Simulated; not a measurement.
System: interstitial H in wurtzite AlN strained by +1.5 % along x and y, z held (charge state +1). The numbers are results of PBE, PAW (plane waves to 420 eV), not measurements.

Cell of 72 host sites held at the strained lattice (strain from the relaxed PBE one, atoms relaxed); a 2×2×2 k-point mesh shifted by half a step along c; Fermi-Dirac width 0.01 eV, spin-restricted; finite-size errors left in. No zero-point or tunnelling terms. The charge state is imposed; whether it is stable for some Fermi level was not computed. Sites that were not tried may lie lower. The start lies 0.25 eV above the lowest site run (PBE).

Relaxed starting cell (atoms counted from 1):

```
Al36HN36
1.0
    9.53162     0.00000     0.00000
   -4.76581     8.25463     0.00000
    0.00000     0.00000    10.03632
Al N H
36 36 1
Cartesian
  1.62571   1.04741   2.56898
  1.58459   0.93329   7.49698
 -0.01236   3.68074   2.49063
 -0.00547   3.67280   7.50838
 -1.56359   6.40322   2.49374
 -1.57827   6.41175   7.48860
  4.77074   0.92715   2.49788
  4.76447   0.91856   7.51134
  3.16631   3.67244   2.49667
  3.16796   3.67152   7.51705
  1.56977   6.42115   2.49063
  1.58014   6.41916   7.50839
  7.93497   0.91929   2.50535
  7.93702   0.91811   7.51475
  6.34606   3.65559   2.49786
  6.35035   3.66537   7.51135
  4.66934   6.31903   2.56915
  4.74768   6.41187   7.49697
 -0.01910   1.84701   5.01594
 -0.00156   1.83894  10.00572
 -1.60429   4.58510   4.99673
 -1.59276   4.57470  10.00704
 -3.19327   7.34419   5.02276
 -3.14896   7.31867   9.84771
  3.18640   1.84630   5.02439
  3.17924   1.83695  10.01027
  1.57739   4.58983   5.00338
  1.58373   4.58618  10.01673
 -0.00938   7.34761   4.99672
  0.00543   7.34283  10.00705
  6.35006   1.83432   5.00888
  6.35450   1.83177  10.01625
  4.75785   4.56810   5.02441
  4.76240   4.57906  10.01028
  3.15450   7.34385   5.01593
  3.17029   7.33271  10.00571
  1.58647   0.92893   4.44754
  1.59027   0.91580   9.42747
 -0.01366   3.67501   4.41155
 -0.00367   3.66779   9.43818
 -1.62060   6.43617   4.39292
 -1.56920   6.40653   9.42129
  4.75971   0.92313   4.41828
  4.76408   0.91696   9.43813
  3.16719   3.67195   4.41938
  3.17094   3.66982   9.44189
  1.57412   6.42514   4.41154
  1.58538   6.42012   9.43821
  7.93873   0.91711   4.42288
  7.94486   0.91359   9.44322
  6.34401   3.66721   4.41827
  6.35153   3.66652   9.43812
  4.75237   6.41238   4.44760
  4.76571   6.41576   9.42749
  0.00785   1.82869   1.91167
 -0.00829   1.83891   6.93269
 -1.61273   4.60276   1.90183
 -1.59489   4.58642   6.91842
 -3.28296   7.39600   1.86767
 -3.18177   7.33755   6.94557
  3.18848   1.84725   1.90808
  3.17724   1.83937   6.93667
  1.57815   4.58940   1.90942
  1.58157   4.58743   6.92778
 -0.02894   7.34607   1.90184
 -0.00580   7.33882   6.91841
  6.35802   1.82970   1.90851
  6.35131   1.83361   6.93137
  4.75812   4.56583   1.90809
  4.75929   4.57953   6.93667
  3.18395   7.32963   1.91168
  3.16693   7.33854   6.93269
  0.62602  -0.36468   1.53043
```
Cell charge +1.

End state 1 differs by these moves (Å; atoms that move under 0.08 Å are left out):

```json
[
 {"atom": "1", "element": "Al", "Δx": "-0.04", "Δy": "-0.13", "Δz": "-0.06"},
 {"atom": "13", "element": "Al", "Δx": "-0.04", "Δy": "0.13", "Δz": "0.06"},
 {"atom": "17", "element": "Al", "Δx": "0.18", "Δy": "0.00", "Δz": "0.00"},
 {"atom": "24", "element": "Al", "Δx": "-0.03", "Δy": "0.01", "Δz": "0.16"},
 {"atom": "36", "element": "Al", "Δx": "-0.03", "Δy": "-0.01", "Δz": "-0.16"},
 {"atom": "59", "element": "N", "Δx": "0.09", "Δy": "-0.07", "Δz": "0.04"},
 {"atom": "71", "element": "N", "Δx": "0.09", "Δy": "0.07", "Δz": "-0.04"},
 {"atom": "73", "element": "H", "Δx": "-1.26", "Δy": "0.00", "Δz": "0.00"}
]
```

### Question
What is the computed forward and backward barriers to end state 1 (PBE, PAW)?

### Answer
forward 0.78 eV, backward 0.78 eV; at the saddle point atom 73 has neighbours Al at 1.74; 2 N at 1.43 Å. The saddle point's order was not checked, and it lies on a symmetry element of the cell, where a band can be held.
